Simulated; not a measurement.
We look at the surface energy of the Pt(111) slab, the mean of its two faces. Reaction: 6 Pt (fcc) → cell A.

Cell A: a slab of Pt (fcc, Fm-3m) cut along (111), 6 atoms, hexagonal cell of 2.81 Å (6.8 Å²), symmetry P-3m1 within 0.02 Å, 11.5 Å thick under 16 Å of vacuum, in-plane vectors held at the crystal's; planes from bottom to top: Pt × 6; all atoms within 0.5 Å of the crystal's sites, in a cell too small to show a reconstruction; spin state with PBE: run without spin, k-point mesh 19×19×1.
```xyz
6
Lattice="2.8085 0.0000 0.0000 -1.4043 2.4322 0.0000 0.0000 0.0000 27.4657" Properties=species:S:1:pos:R:3 pbc="T T T"
Pt     0.0000     0.0000     8.0034
Pt     0.0000     1.6215    10.3133
Pt     1.4043     0.8107    12.5933
Pt     0.0000     0.0000    14.8724
Pt     0.0000     1.6215    17.1523
Pt     1.4043     0.8107    19.4623
```

Reference: Pt (fcc, Fm-3m), 1 atom in the cell, the relaxed perfect crystal repeated, atoms not moved again, k-point mesh 19×19×20 on the run's own vectors.

All numbers come from an electronic-structure code, plane waves with PAW, its PAW set soft_1, cutoff 420 eV, 500 eV for r2SCAN. The structures are at rest with PBE, within the held lattices; other levels are single points on them. Neutral cells; Fermi-Dirac smearing of at most 0.10 eV in the solids, energies taken to zero width. The lattices are those relaxed with PBE, so at other levels the solids can be strained, which adds to the spread. A dispersion term (D3(BJ), or D4 for r2SCAN) was computed beside these levels and is taken off wherever the name lacks it. No zero-point or thermal terms. The structures are the rest points that the relaxations reached, not proven lowest. Spin-orbit coupling is left out. Values are for these cell sizes.

Question: Estimate the value that r2SCAN returns for this input.

Answer: 1.75 J/m², for 6 Pt (fcc) → cell A.

Question: What do the other levels give, and how wide is the spread?

Answer: 
```csv
Method,value (J/m²),less r2SCAN
PBE+D3(BJ),2.41,0.66
r2SCAN+D4,2.05,0.30
```

The levels shown span 0.66 J/m², from r2SCAN (1.75) to PBE+D3(BJ) (2.41).
